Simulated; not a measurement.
This input is the reference run, KBr in the rock salt structure (space group Fm-3m, No. 225), computed with DFT with PBE, PAW potentials and a 420 eV plane-wave cutoff, scalar-relativistic without spin-orbit coupling:

Input:
```yaml
crystal:
  lattice:
    - [0, 3.3527348296, 3.3527348296]
    - [3.3527348296, 0, 3.3527348296]
    - [3.3527348296, 3.3527348296, 0]
  atoms:
    - { symbol: K, position: [0, 0, 0] }
    - { symbol: Br, position: [0.5, 0.5, 0.5] }
basis: { ecutwfc: 420, ecutrho_ratio: 4, xc_grid: 2, fft_grid_basis: typed }
kpoints: { mp_grid: { grid: [9, 9, 9] } }
hamiltonian:
  xc: pbe
  dispersion: none
  pseudopotentials: { kind: paw }
scf: { occupations: { method: fermi_dirac, width: 0.05 }, convergence: { dr2_threshold: 0.0000000002 } }
output: { forces: true, stress: true }
checkpoint: { write: state.ck, write_every: 1000 }
```

Task: Write the input for this change: tensor shear ε_xy = +0.57 % (engineering shear γ = 0.0114); the atoms relax in the strained cell.

Result: 
Input:
```yaml
crystal:
  lattice:
    - [0.0191105885, 3.3527348296, 3.3527348296]
    - [3.3527348296, 0.0191105885, 3.3527348296]
    - [3.3718454181, 3.3718454181, 0]
  atoms:
    - { symbol: K, position: [0, 0, 0] }
    - { symbol: Br, position: [0.5, 0.5, 0.5] }
basis: { ecutwfc: 420, ecutrho_ratio: 4, xc_grid: 2, fft_grid_basis: typed }
kpoints: { mp_grid: { grid: [9, 9, 9] } }
hamiltonian:
  xc: pbe
  dispersion: none
  pseudopotentials: { kind: paw }
scf: { occupations: { method: fermi_dirac, width: 0.05 }, convergence: { dr2_threshold: 0.0000000002 } }
relax: { f_tol: 0.005, max_steps: 50 }
output: { forces: true, stress: true }
checkpoint: { write: state.ck, write_every: 1000 }
```
This is the input that was run.

Whether these cells are dynamically stable was not tested.
